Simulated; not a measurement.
Functionals compared on OH on the 1x1 (0001) surface of hcp Co, ferromagnetic, one in a 2x2 cell, started at the site 'hollow Co-Co-Co', in the program (plane waves, PAW). The structure was relaxed with PBE; the other rows are single points on it, each with its references at the same level. Cutoff 420 eV.

Model: 18-atom slab, 6.0 Å thick at the start under the adsorbate (thin: gaps and levels are the slab's own), 7x7x1 mesh, Fermi-Dirac 0.1 eV, dipole correction, 8 atoms held, the rest relaxed; start symmetry kept, larger cells not searched; spin-polarised, no spin-orbit, no U, no dispersion correction. At the end it is bonded to 3 Co. In PBE this state lies 0.08 eV over the lowest of the starts that converged ('top Co'). These notes are the PBE run's. Adsorption energies are against H2O(g) − ½ H2(g). A negative adsorption energy means that the adsorbate is more stable on the surface than in its reference.

| functional | adsorption energy (eV) | work function of the top face (eV) | change of the work function (eV) | magnetic moment of the cell (μB) | rough cost of the single point |
|---|---|---|---|---|---|
| PBE | -0.15 | 3.01 | -1.96 | 26.98 | – |
| RPBE | 0.11 | 2.90 | -1.90 | 27.17 | about 14 core-minutes (a rough figure) |

The program is a first-principles code.
